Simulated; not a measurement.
Base system: TiTe2 in the CdI2 type structure (space group P-3m1, No. 164; a = 3.6973 Å, c = 6.3840 Å; layered, stacked along the Cartesian z axis).

All numbers come from PBE-D3(BJ), scalar-relativistic without spin-orbit coupling.

For the base:

```
Quantity                         Value
-----------------------------  -------
In-plane lattice parameter a   3.697 Å
Shortest interatomic distance  2.748 Å
```

One thing is altered: a free-standing slab of 1 layer (3 atoms, 3 a layer) is cut normal to the stacking axis, with 15 Å of vacuum and the in-plane cell relaxed.

Problem. What happens to the in-plane lattice parameter a?

Solution. The in-plane lattice parameter a drops by 0.019 Å, from 3.697 Å to 3.678 Å.

Problem. How does this affect the excess energy per area of both faces?

Solution. The excess energy per area of both faces (slab less bulk energy over the cell's area: twice a surface energy) amounts to 0.63 J/m² (uncertain by up to 0.04 J/m²).

Problem. Estimate the effect on the shortest interatomic distance.

Solution. The shortest interatomic distance grows by 0.012 Å (2.748 Å → 2.760 Å).

Problem. How does this affect the thickness between the outermost nuclei?

Solution. The thickness between the outermost nuclei is 3.53 Å.

The excess energy carries the mismatch between the slab's and the bulk's meshes. Stability against distortions was not tested. All final runs are without spin polarisation.
